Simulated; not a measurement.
## CH4 on monolayer 1T SnS2, one in a 2x2 cell, started at the site 'top S'

Host crystal: monolayer 1T SnS2, with a band gap (PBE, scalar-relativistic without spin-orbit coupling).

Level of theory: PBE with D3(BJ) dispersion (plane waves to 420 eV, PAW).

Model: 17-atom slab, 3x3x1 mesh, Fermi-Dirac 0.01 eV, dipole correction, 1 atoms held, the rest relaxed; no symmetry held; no spin, no spin-orbit, no U. At the end no host atom lies within bonding distance. In D3-corrected PBE it is, or lies within 0.03 eV of, the lowest of the starts that converged.

```
Quantity                                                                                                                                                           Value
--------------------------------------------------------------------------------------  --------------------------------------------------------------------------------
adsorption energy against CH4(g)                                                                                                                               -0.099 eV
gap of the slab on its k-mesh                                                                                                                                    1.60 eV
highest filled level below the top vacuum level                                                                                                                  6.81 eV
change of the step from the bottom to the top vacuum level, against the clean slab                                                                             -0.026 eV
energy released by relaxation                                                                                                                                    0.25 eV
height of the binding atom over the mean of the host atoms within 0.3 Å of the top one                                                                           3.590 Å
nearest host atoms of the binding atom                                                                                             S at 3.60 Å, S at 5.15 Å, S at 5.15 Å
largest move of a host atom                                                                                                                                       0.02 Å
caution                                                                                 the clean host was not checked against rearrangement in a larger or rattled cell
cost                                                                                                                                       around 3 core-minutes (rough)
```

A negative adsorption energy means that the adsorbate is more stable on the surface than in its reference.
